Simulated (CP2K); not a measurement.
A user runs CP2K on a (001) slab of KZnF3 (cut from a parent of space group no. 221; 10 atoms in the cell) and asks whether the run is sound. The aim is a self-consistent single point with DFT PBEsol, GPW, DZVP-MOLOPT-SR-GTH basis, GTH-PBE potentials (GTH_POTENTIALS).

This input was run:

```
&GLOBAL
  PROJECT bulk
  RUN_TYPE ENERGY_FORCE
  PRINT_LEVEL MEDIUM
&END GLOBAL
&FORCE_EVAL
  METHOD Quickstep
  STRESS_TENSOR ANALYTICAL
  &DFT
    BASIS_SET_FILE_NAME BASIS_MOLOPT
    POTENTIAL_FILE_NAME GTH_POTENTIALS
    &QS
      METHOD GPW
      EPS_DEFAULT 1E-11
    &END QS
    &MGRID
      CUTOFF 600
      REL_CUTOFF 40
      NGRIDS 5
    &END MGRID
    &POISSON
      PERIODIC NONE
      POISSON_SOLVER MT
    &END POISSON
    &SCF
      SCF_GUESS ATOMIC
      EPS_SCF 1E-7
      MAX_SCF 100
      ADDED_MOS 14
      &DIAGONALIZATION
        ALGORITHM STANDARD
      &END DIAGONALIZATION
      &MIXING
        METHOD BROYDEN_MIXING
        ALPHA 0.2
        NBUFFER 8
        BETA 1.5
      &END MIXING
      &SMEAR ON
        METHOD MARZARI_VANDERBILT
        SIGMA [eV] 0.2
      &END SMEAR
    &END SCF
    &KPOINTS
      SCHEME MONKHORST-PACK 6 6 1
      GAMMA_CENTERED T
    &END KPOINTS
    &XC
      &XC_FUNCTIONAL
        &PBE
          PARAMETRIZATION PBESOL
        &END PBE
      &END XC_FUNCTIONAL
    &END XC
    &PRINT
      &MO
        EIGENVALUES T
        OCCUPATION_NUMBERS T
        NDIGITS 8
        FILENAME mo
        &EACH
          QS_SCF 0
        &END EACH
        ADD_LAST NUMERIC
      &END MO
      &MULLIKEN ON
      &END MULLIKEN
    &END PRINT
  &END DFT
  &SUBSYS
    &CELL
      A 4.04742000 0.00000000 0.00000000
      B 0.00000000 4.04742000 0.00000000
      C 0.00000000 0.00000000 18.07110000
      PERIODIC XYZ
    &END CELL
    &COORD
      SCALED
      K        0.00000000     0.00000000     0.44400700
      K        0.00000000     0.00000000     0.66797800
      Zn       0.50000000     0.50000000     0.33202200
      Zn       0.50000000     0.50000000     0.55599300
      F        0.00000000     0.50000000     0.33202200
      F        0.50000000     0.00000000     0.33202200
      F        0.50000000     0.50000000     0.44400700
      F        0.00000000     0.50000000     0.55599300
      F        0.50000000     0.00000000     0.55599300
      F        0.50000000     0.50000000     0.66797800
    &END COORD
    &KIND K
      BASIS_SET DZVP-MOLOPT-SR-GTH-q9
      POTENTIAL GTH-PBE-q9
    &END KIND
    &KIND Zn
      BASIS_SET DZVP-MOLOPT-SR-GTH-q12
      POTENTIAL GTH-PBE-q12
    &END KIND
    &KIND F
      BASIS_SET DZVP-MOLOPT-SR-GTH-q7
      POTENTIAL GTH-PBE-q7
    &END KIND
  &END SUBSYS
  &PRINT
    &FORCES ON
    &END FORCES
    &STRESS_TENSOR ON
    &END STRESS_TENSOR
  &END PRINT
&END FORCE_EVAL
```

The program printed (abridged):

```
 GLOBAL| Method name                                                        CP2K
 GLOBAL| Project name                                                       bulk
 GLOBAL| Run type                                                   ENERGY_FORCE

   [... lines left out ...]
 BRILLOUIN| List of Kpoints [2 Pi/Bohr]                                       20
 BRILLOUIN| Number           Weight            X              Y              Z
 BRILLOUIN|     1           0.05556       -0.33333       -0.33333        0.00000
 BRILLOUIN|     2           0.05556       -0.33333       -0.16667        0.00000
 BRILLOUIN|     3           0.05556       -0.33333        0.00000        0.00000
   [... 17 lines left out ...]
 *******************************************************************************

 Extrapolation method: initial_guess

 Re-scaling the density matrix to get the right number of electrons
                  # Electrons              Trace(P)               Scaling factor
                           84                84.000                        1.000

 Number of electrons:                                                         84
 Number of occupied orbitals:                                                 42
 Number of molecular orbitals:                                                56

 Number of orbital functions:                                                156
 Number of independent orbital functions:                                    156
 SCF WAVEFUNCTION OPTIMIZATION

  Step     Update method      Time    Convergence         Total energy    Change
     1 NoMix/Diag. 0.20E+00      -     2.18444835      -326.8984293503 -3.27E+02
     2 Broy./Diag. 0.20E+00      -     1.84743500      -340.7808080301 -1.39E+01
     3 Broy./Diag. 0.20E+00      -     0.09670498      -332.7176402873  8.06E+00
     4 Broy./Diag. 0.20E+00      -     0.05503178      -330.1732558419  2.54E+00
     5 Broy./Diag. 0.20E+00      -     0.02893105      -328.0325237632  2.14E+00
     6 Broy./Diag. 0.20E+00      -     0.04642171      -326.9525101057  1.08E+00
   [... 40 lines left out ...]
    47 Broy./Diag. 0.20E+00      -     0.00000020      -326.9013731906 -2.50E-07
    48 Broy./Diag. 0.20E+00      -     0.00000012      -326.9013720757  1.11E-06
    49 Broy./Diag. 0.20E+00      -     0.00000013      -326.9013709060  1.17E-06
    50 Broy./Diag. 0.20E+00      -     0.00000009      -326.9013707357  1.70E-07
  *** SCF run converged in    50 steps ***

  Overlap energy of the core charge distribution:               0.00000000117118
  Self energy of the core charge distribution:               -659.42357529843480
  Core Hamiltonian energy:                                    178.89037088853115
  Hartree energy:                                             206.16014453132144
  Exchange-correlation energy:                                -52.52892237024138
  Smearing free energy correction:                              0.00061151197412
  Fermi energy:                                                 0.05294647707019

  Total energy:                                              -326.90137073569224

                     Mulliken Population Analysis

   [... lines left out ...]
 STRESS|                        x                   y                   z
 STRESS|      x       -1.05300353084E+07   1.51293052839E-04   4.57104215088E-05
 STRESS|      y        1.51293052839E-04  -1.05300353010E+07   4.57078287174E-05
 STRESS|      z        4.57104215088E-05   4.57078287174E-05  -1.04768413101E+07
 STRESS| 1/3 Trace                                            -1.05123039732E+07
```

### Question
Can these results be used? Check the input.

### Answer
The run is not sound. The fault is a Poisson solver that does not fit the cell's periodicity. The periodicity of the electrostatics has to match that of the cell. To fix it, match the two. The run converged in 50 iterations without an error; against the sound input the free energy goes down by 11.8 eV/atom, the largest force goes from 0.519 to 11.89 eV/Å and no clean gap remains on the mesh (levels overlap or are partly filled), against 2.80 eV before. The full log also holds: “WARNING in pw_env_methods.F:755 :: The selected periodicities in the  sections &CELL and &POISSON do not match”.

An input that runs soundly differs in these lines (not the only fix; some lines may just follow from the change or write a value another way):
```diff
-    &POISSON
-      PERIODIC NONE
-      POISSON_SOLVER MT
-    &END POISSON
```

With that input, the run converged in 57 iterations: free energy E − TS -8777.5218 eV; top of the valence band (on the code's own zero) -1.94 eV; gap on the k-point mesh 2.80 eV; pressure averaged over the cell with its vacuum -0.73 GPa; largest force (vector length) 0.519 eV/Å (DFT PBEsol, GPW, DZVP-MOLOPT-SR-GTH basis, GTH-PBE potentials (GTH_POTENTIALS)).

On the sound input: the starting cell comes from a database of computed structures (which also holds hypothetical and non-ambient phases and stackings), without a prior relaxation at this level. The slab is cut from that crystal, and its faces are unrelaxed. Spin polarisation is off, though cut faces can carry moments; a gap of a slab can lie between surface states. The two faces of this cut differ, and no dipole correction was used. Values carry the incompleteness of an atom-centred basis. The potentials were made for another functional than the one used.
